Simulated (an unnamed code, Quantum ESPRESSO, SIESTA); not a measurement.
# Code comparison for Lu₂AlCo₃ (P1, 6 atoms in the cell)

Self-consistent single point, at a second geometry (atoms moved at random). First geometry:

```yaml
crystal:
  lattice:
    - [2.59551, 1.49852, 3.79453]
    - [-2.59551, 1.49852, 3.79453]
    - [0.00000, -2.99704, 3.79453]
  atoms:
    - { symbol: Lu, position: [0.37115, 0.37115, 0.37115] }
    - { symbol: Lu, position: [0.62885, 0.62885, 0.62885] }
    - { symbol: Al, position: [0.00000, 0.00000, 0.00000] }
    - { symbol: Co, position: [0.50000, 0.00000, 0.00000] }
    - { symbol: Co, position: [0.00000, 0.50000, 0.00000] }
    - { symbol: Co, position: [0.00000, 0.00000, 0.50000] }
```

Second geometry:
```xyz
6
Lattice="2.5955 1.4985 3.7945 -2.5955 1.4985 3.7945 0.0000 -2.9970 3.7945" Properties=species:S:1:pos:R:3 pbc="T T T"
Lu    -0.0666     0.0853     4.2678
Lu     0.0718     0.0083     7.1645
Al    -0.0174    -0.0287    -0.0508
Co     1.2373     0.7250     1.8738
Co    -1.2711     0.6974     1.9162
Co     0.0459    -1.4873     1.9039
```

Shared settings, as the unnamed code writes them: kpoints.mp_grid.grid = 6 6 6; scf.occupations.method = fermi_dirac; scf.occupations.width = 0.0073 Ry. Potentials and cutoffs stand in the table.

| code | model | ΔF from the first geometry (meV/atom) | pressure (GPa) | largest force (eV/Å) | cutoff |
|---|---|---|---|---|---|
| SIESTA | GGA PBEsol, numerical atomic orbitals DZP, PseudoDojo PBEsol standard norm-conserving potentials (rewritten from UPF to PSML) | 17.7 | -2.19 | 1.006 | grid 300 Ry |
| Quantum ESPRESSO | PBEsol, PSlibrary ultrasoft (PBE) pseudopotentials | 17.3 | -1.50 | 0.975 | 50 Ry |
| unnamed code | PBEsol, PAW files made with PBE | 17.6 | -0.19 | 1.016 | default |

Size of the force on each atom (eV/Å): Sizes of forces hide their directions.

| code | Lu1 | Lu2 | Al3 | Co4 | Co5 | Co6 |
|---|---|---|---|---|---|---|
| SIESTA | 1.006 | 0.746 | 0.264 | 0.260 | 0.294 | 0.209 |
| Quantum ESPRESSO | 0.975 | 0.732 | 0.242 | 0.283 | 0.297 | 0.213 |
| unnamed code | 1.016 | 0.746 | 0.245 | 0.278 | 0.310 | 0.213 |

On the unnamed code's run: spin-orbit coupling is off. Spin polarisation is off.

The spread over the programs that give each value: ΔF from the first geometry within 0.4 meV/atom; pressure within 2.00 GPa; largest force within 0.041 eV/Å.

SIESTA uses small atom-centred bases, whose incompleteness enters pressures, forces and empty levels differently from a plane-wave cutoff. The unnamed code's pressure is given at a fixed set of plane waves, as the other plane-wave codes print theirs; with its correction for the finite basis it is -0.11 GPa. In the pressure, SIESTA (by 1.34) lies more than 1 GPa from the median of the plane-wave programs. In the force vectors, SIESTA (by 0.111) lies more than 0.08 eV/Å from the median of the plane-wave programs.

The starting cell comes from a database of computed structures (which also holds hypothetical and non-ambient phases and stackings), without a prior relaxation at this level. Its lattice was rescaled by a random factor within 2.5 % of one. For this run, on top of that: atoms moved at random.

Keys are those of the unnamed code.
